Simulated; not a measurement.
Starting structure for OH on the 1x1 (10-10) surface of wurtzite GaN (cut with top plane Ga + N), one in a 2x1 cell, started at the site 'top Ga'.

```yaml
crystal:
  lattice:
    - [6.43695, 0.00000, 0.00000]
    - [0.00000, 5.24310, 0.00000]
    - [0.00000, 0.00000, 28.50000]
  atoms:
    - { symbol: Ga, position: [0.25000, 0.02811, 0.34683] }
    - { symbol: Ga, position: [0.75000, 0.02811, 0.34683] }
    - { symbol: N, position: [0.25000, 0.37330, 0.33765] }
    - { symbol: N, position: [0.75000, 0.37330, 0.33765] }
    - { symbol: Ga, position: [0.00000, 0.49269, 0.36591] }
    - { symbol: Ga, position: [0.50000, 0.49269, 0.36591] }
    - { symbol: N, position: [0.00000, 0.86834, 0.36879] }
    - { symbol: N, position: [0.50000, 0.86834, 0.36879] }
    - { symbol: Ga, position: [0.00000, 0.00004, 0.43656] }
    - { symbol: Ga, position: [0.50000, 0.00004, 0.43656] }
    - { symbol: N, position: [0.00000, 0.37432, 0.43473] }
    - { symbol: N, position: [0.50000, 0.37432, 0.43473] }
    - { symbol: Ga, position: [0.25000, 0.49484, 0.46645] }
    - { symbol: Ga, position: [0.75000, 0.49484, 0.46645] }
    - { symbol: N, position: [0.25000, 0.87236, 0.46737] }
    - { symbol: N, position: [0.75000, 0.87236, 0.46737] }
    - { symbol: Ga, position: [0.25000, 0.99484, 0.53355] }
    - { symbol: Ga, position: [0.75000, 0.99484, 0.53355] }
    - { symbol: N, position: [0.25000, 0.37236, 0.53263] }
    - { symbol: N, position: [0.75000, 0.37236, 0.53263] }
    - { symbol: Ga, position: [0.00000, 0.50004, 0.56344] }
    - { symbol: Ga, position: [0.50000, 0.50004, 0.56344] }
    - { symbol: N, position: [0.00000, 0.87432, 0.56527] }
    - { symbol: N, position: [0.50000, 0.87432, 0.56527] }
    - { symbol: Ga, position: [0.00000, 0.99269, 0.63409] }
    - { symbol: Ga, position: [0.50000, 0.99269, 0.63409] }
    - { symbol: N, position: [0.00000, 0.36834, 0.63121] }
    - { symbol: N, position: [0.50000, 0.36834, 0.63121] }
    - { symbol: Ga, position: [0.25000, 0.52811, 0.65317] }
    - { symbol: Ga, position: [0.75000, 0.52811, 0.65317] }
    - { symbol: N, position: [0.25000, 0.87330, 0.66235] }
    - { symbol: N, position: [0.75000, 0.87330, 0.66235] }
    - { symbol: O, position: [0.25000, 0.52811, 0.71990] }
    - { symbol: H, position: [0.33544, 0.52811, 0.74797] }
```

Calculation: PBE (plane waves to 420 eV, PAW).

Slab: 34 atoms, 9.3 Å thick at the start under the adsorbate (thin: gaps and levels are the slab's own); k 3x4x1, smearing 0.01 eV, dipole-corrected; 16 atoms held, the rest relaxed; no symmetry held; spin-polarised, no spin-orbit, no U, no dispersion correction. Held atoms (counted from 1): 1, 2, 3, 4, 5, 6, 7, 8, 9, 10, 11, 12, 13, 14, 15, 16.

Task: Which atoms move most when this structure relaxes, how far, and what energy is gained?

Result: the energy falls by 1.10 eV. At the end it is bonded to Ga. In PBE it is, or lies within 0.03 eV of, the lowest of the starts that converged. Moves over a fifth of the largest (Å, atoms counted from 1):

| atom | Δx | Δy | Δz |
|---|---|---|---|
| O33 | -0.09 | -0.80 | 0.14 |
| H34 | -0.43 | -0.11 | -0.01 |
| Ga29 | -0.01 | -0.18 | 0.32 |
| N31 | 0.00 | -0.08 | -0.25 |

Path of the relaxation:

| step | E − E_final (eV) |
|---|---|
| 1 | 1.097 |
| 2 | 0.540 |
| 4 | 0.108 |
| 5 | 0.043 |
| 6 | 0.007 |
| 7 | 0.005 |
| 10 | 0.000 |
| 11 | 0.000 |
